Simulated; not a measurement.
## V$_{3}$Ge in the A15 (Cr3Si type) structure (space group Pm-3n, No. 223)

```cif
data_Ge2V6
_chemical_formula_sum 'V6 Ge2'
_space_group_name_H-M_alt 'P 1'
_space_group_IT_number 1
_cell_length_a 4.70453
_cell_length_b 4.70453
_cell_length_c 4.70453
_cell_angle_alpha 90.000
_cell_angle_beta 90.000
_cell_angle_gamma 90.000
loop_
_space_group_symop_operation_xyz
  'x, y, z'
loop_
_atom_site_label
_atom_site_type_symbol
_atom_site_fract_x
_atom_site_fract_y
_atom_site_fract_z
_atom_site_occupancy
V1 V 0.50000 0.25000 0.00000 1
V2 V 0.50000 0.75000 0.00000 1
V3 V 0.25000 0.00000 0.50000 1
V4 V 0.75000 0.00000 0.50000 1
V5 V 0.00000 0.50000 0.25000 1
V6 V 0.00000 0.50000 0.75000 1
Ge1 Ge 0.50000 0.50000 0.50000 1
Ge2 Ge 0.00000 0.00000 0.00000 1
```

Computed with PBEsol (plane waves to 420 eV, PAW, without spin-orbit coupling). k-mesh 10×10×10 (Γ-centred); smearing 0.05 eV (Fermi–Dirac).

- Volume per atom = 13.02 Å³
- Density = 7.19 g/cm³
- Band gap = zero
- Total energy = -3227.728 eV/atom (σ→0; compares only within this code and set-up)

Stability against distortions was not tested. Starting moments died away, wholly or in part, for the base; another magnetic solution may exist. The final runs are not spin-polarised.

The program is a quantum-chemistry and plane-wave code.
